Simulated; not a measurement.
The parent structure is CdGeAs₂ in the chalcopyrite structure (space group I-42d, No. 122; a = 5.8735 Å, c = 11.2264 Å).

Structures relaxed with DFT with LDA, PAW potentials and a 420 eV plane-wave cutoff, spin-orbit coupling left out.

Base:

Simulated powder pattern, Cu Kα1, λ = 1.54056 Å (kinematic, ideal powder, no thermal factors, no anomalous dispersion; the 10 strongest lines at most, above 2 %, up to 2θ = 90°):

```
2θ (°)  I/Imax (%)    hkl
------  ----------  -----
26.68          100  (112)
43.55           25  (220)
44.62           48  (204)
51.80           30  (312)
53.68           14  (116)
63.28          7.7  (400)
71.51           11  (316)
80.71           15  (424)
82.98          7.4  (228)
86.10          6.4  (512)
```

Now apply this change: an isotropic linear strain of +2.25 %, atoms relaxed at fixed cell.

### Question
Predict the new powder pattern.

### Answer

Simulated powder pattern, Cu Kα1, λ = 1.54056 Å (kinematic, ideal powder, no thermal factors, no anomalous dispersion; the 10 strongest lines at most, above 2 %, up to 2θ = 90°):

| 2θ (°) | I/Imax (%) | hkl |
|---|---|---|
| 26.08 | 100 | (112) |
| 42.54 | 25 | (220) |
| 43.59 | 48 | (204) |
| 50.58 | 30 | (312) |
| 52.41 | 14 | (116) |
| 61.73 | 7.8 | (400) |
| 69.71 | 11 | (316) |
| 78.59 | 15 | (424) |
| 80.77 | 7.5 | (228) |
| 83.77 | 6.4 | (512) |

The indices refer to the base's conventional cell; one index is shown for lines that coincide.

Whether these cells are dynamically stable was not tested.
